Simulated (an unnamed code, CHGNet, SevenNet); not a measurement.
## TaSi2 (P6₄22, No. 181): properties by level of theory

```tsv
level (code)	equilibrium lattice constant a (Å)	c axis length (Å)
CHGNet 0.3.0 (CHGNet)	4.810	6.589
SevenNet-l3i5 (SevenNet)	4.810	6.596
LDA (unnamed code)	4.732	6.517
PBE (unnamed code)	4.805	6.598
PBEsol (unnamed code)	4.761	6.557
r²SCAN-D4 (unnamed code)	4.766	6.544
```

The unnamed code's density-functional and Hartree–Fock values are scalar-relativistic unless marked +SOC, with PAW data made under PBE.

The unnamed code is an electronic-structure program.
